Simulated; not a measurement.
A bare W wire along [111], 31 atoms a period, off equilibrium:

```yaml
crystal:
  lattice:
    - [24.00000, 0.00000, 0.00000]
    - [0.00000, 24.50000, 0.00000]
    - [0.00000, 0.00000, 2.74530]
  atoms:
    - { symbol: W, position: [0.23039, 0.40851, 0.33333] }
    - { symbol: W, position: [0.23039, 0.59149, 0.33333] }
    - { symbol: W, position: [0.28431, 0.31702, 0.66667] }
    - { symbol: W, position: [0.28431, 0.50000, 0.66667] }
    - { symbol: W, position: [0.28431, 0.68298, 0.66667] }
    - { symbol: W, position: [0.33823, 0.40851, 0.00000] }
    - { symbol: W, position: [0.33823, 0.59149, 0.00000] }
    - { symbol: W, position: [0.39215, 0.31702, 0.33333] }
    - { symbol: W, position: [0.39215, 0.50000, 0.33333] }
    - { symbol: W, position: [0.39215, 0.68298, 0.33333] }
    - { symbol: W, position: [0.44608, 0.22553, 0.66667] }
    - { symbol: W, position: [0.44608, 0.40851, 0.66667] }
    - { symbol: W, position: [0.44608, 0.59149, 0.66667] }
    - { symbol: W, position: [0.44608, 0.77447, 0.66667] }
    - { symbol: W, position: [0.50000, 0.31702, 0.00000] }
    - { symbol: W, position: [0.50000, 0.50000, 0.00000] }
    - { symbol: W, position: [0.50000, 0.68298, 0.00000] }
    - { symbol: W, position: [0.55392, 0.22553, 0.33333] }
    - { symbol: W, position: [0.55392, 0.40851, 0.33333] }
    - { symbol: W, position: [0.55392, 0.59149, 0.33333] }
    - { symbol: W, position: [0.55392, 0.77447, 0.33333] }
    - { symbol: W, position: [0.60785, 0.31702, 0.66667] }
    - { symbol: W, position: [0.60785, 0.50000, 0.66667] }
    - { symbol: W, position: [0.60785, 0.68298, 0.66667] }
    - { symbol: W, position: [0.66177, 0.40851, 0.00000] }
    - { symbol: W, position: [0.66177, 0.59149, 0.00000] }
    - { symbol: W, position: [0.71569, 0.31702, 0.33333] }
    - { symbol: W, position: [0.71569, 0.50000, 0.33333] }
    - { symbol: W, position: [0.71569, 0.68298, 0.33333] }
    - { symbol: W, position: [0.76961, 0.40851, 0.66667] }
    - { symbol: W, position: [0.76961, 0.59149, 0.66667] }
```

All values below come from PBE (plane waves to 420 eV, PAW). Mesh 1×1×22. No spin polarisation, so a magnetic state wasn't tested. Isolated but for its images some 11 Å away. An idealised model, cut from the bulk lattice. Values not marked SOC lack spin–orbit coupling. Fermi–Dirac width 0.05 eV.

What forces act on the atoms (eV/Å, in the order given)?


```csv
atom,Fx,Fy,Fz
W1,1.863,-0.279,0.081
W2,1.863,0.279,0.081
W3,0.689,1.753,-0.081
W4,-1.068,0.000,-0.129
W5,0.689,-1.753,-0.081
W6,-1.325,-0.765,0.000
W7,-1.325,0.765,0.000
W8,-0.534,-0.925,0.129
W9,0.134,0.000,0.216
W10,-0.534,0.925,0.129
W11,1.173,1.473,-0.081
W12,0.067,0.116,-0.216
W13,0.067,-0.116,-0.216
W14,1.173,-1.473,-0.081
W15,0.000,-1.530,0.000
W16,0.000,0.000,0.000
W17,0.000,1.530,0.000
W18,-1.173,1.473,0.081
W19,-0.067,0.116,0.216
W20,-0.067,-0.116,0.216
W21,-1.173,-1.473,0.081
W22,0.534,-0.925,-0.129
W23,-0.134,0.000,-0.216
W24,0.534,0.925,-0.129
W25,1.325,-0.765,0.000
W26,1.325,0.765,0.000
W27,-0.689,1.753,0.081
W28,1.068,0.000,0.129
W29,-0.689,-1.753,0.081
W30,-1.863,-0.279,-0.081
W31,-1.863,0.279,-0.081
```
